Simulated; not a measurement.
**Mg3Sb2: response to strain**

The reference is Mg3Sb2 (space group P-3m1, No. 164).

```
Mg3Sb2
1.0
    4.59592     0.00000     0.00000
   -2.29796     3.98018     0.00000
    0.00000     0.00000     7.27158
Sb Mg
2 3
Direct
  0.33333   0.66667   0.22580
  0.66667   0.33333   0.77420
  0.00000   0.00000   0.00000
  0.33333   0.66667   0.63237
  0.66667   0.33333   0.36763
```

Cartesian axes are those of the cell as printed.

Strains are applied to the cell and any free atomic positions relax; under stress the whole cell relaxes.

Calculations: PBE (plane waves to 420 eV, PAW, scalar-relativistic without spin-orbit coupling).

Notes on the quantities. energy relative to the base: free energy F.

| change | energy relative to the base | shortest interatomic distance | band gap |
|---|---|---|---|
| base | 0 meV/atom | 284.7 pm | 0.15 eV |
| isotropic strain −4.83 % | … | 273.5 pm | … |
| isotropic strain −2.23 % | +17 meV/atom | 279.6 pm | 0.19 eV |
| uniaxial stress, 0.5 GPa tension along z | +0.3 meV/atom | 284.7 pm | 0.19 eV |

Question: Complete the table.

Answer: 
- isotropic strain −4.83 %, energy relative to the base: +86 meV/atom
- isotropic strain −4.83 %, band gap: zero

With Sb present, leaving out spin-orbit coupling can change the band edges. Beyond what the load breaks, stability against distortions was not tested. The final runs are not spin-polarised. Gaps under 0.05 eV, about the width of the smearing, are given as zero. A zero or small gap of Mg3Sb2 can be the functional's error rather than a property of the material.

The program is a first-principles code.
